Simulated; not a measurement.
Step by step: formation energy of the neutral Ca_Ga in GaN (wurtzite, P6₃mc)

We look at the formation energy of the neutral Ca_Ga in GaN (wurtzite, P6₃mc). Reaction: 36 GaN (wurtzite) + Ca (fcc) → cell A + Ga (Cmce).

A: a supercell of 72 sites of GaN (wurtzite, P6₃mc) with Ca on a Ga site (4 N at 2.23–2.25 Å); partly filled levels (a metallic host or states in the gap) with PBE; an odd number of electrons; spin state with PBE: parallel moments, net moment 1.0 μB a cell.

The program with PAW potentials; structures come from PBE relaxations, nuclei static, no net charge. The program runs with its default PAW set. Other levels take these structures. The lattices are those relaxed with PBE, so at other levels the solids can be strained, which adds to the spread. Larger cells are relaxed from a start prepared with the learned potential CHGNet, on a coarser mesh till forces fall under 0.03 eV/Å, which some starts already meet. A dispersion term (D3(BJ), or D4 for r2SCAN) was computed beside these levels and is taken off wherever the name lacks it. Space groups of crystals are read within 0.01 Å. No search over spin orders was made beyond those shown. Mesh and cell size may move defect energies by 0.1 eV or more. The value holds for the reservoirs listed; other chemical potentials shift it.

Total energies of the cells in eV, at zero smearing width. They compare only within one column; the weights balance every element.

```
cell            atoms  weight            PBE     PBE+D3(BJ)
--------------  -----  ------  -------------  -------------
A: GaN:Ca_Ga       72      +1  -148077.13345  -148095.09117
Ga (Cmce)           4    +1/4   -15132.08234   -15133.22259
GaN (wurtzite)     72      −1  -150045.06830  -150062.82582
Ca (fcc)            1      −1    -1816.86108    -1817.09090
```

PBE: (-148077.13345) + 1/4 × (-15132.08234) − (-150045.06830) − (-1816.86108) = 1.775 eV.

PBE+D3(BJ): (-148095.09117) + 1/4 × (-15133.22259) − (-150062.82582) − (-1817.09090) = 1.520 eV.

What follows from the PBE value: The value above is the Ga-rich limit, with Ga (Cmce) as reservoir. The host forms with -0.44 eV/atom at this level, so before it gives way to its other element Δμ(Ga) can go down to -0.44 × 2 = -0.88 eV (other compounds may narrow the range). The defect releases 1 Ga, so the Ga-poor limit is 1.78 + 1 × (-0.88) = 0.90 eV with Ca still counted from fcc Ca. That is only a lower bound: under such nitrogen-rich conditions Ca metal turns into calcium nitride (Ca₃N₂), which lowers the chemical potential of Ca and raises the formation energy.

With the reservoirs of the reaction as written, and without entropy terms or charged states, the share of sites that hold the defect in equilibrium is exp(−1.78 eV/k_BT) = 1.1×10^-9 at 1000 K.
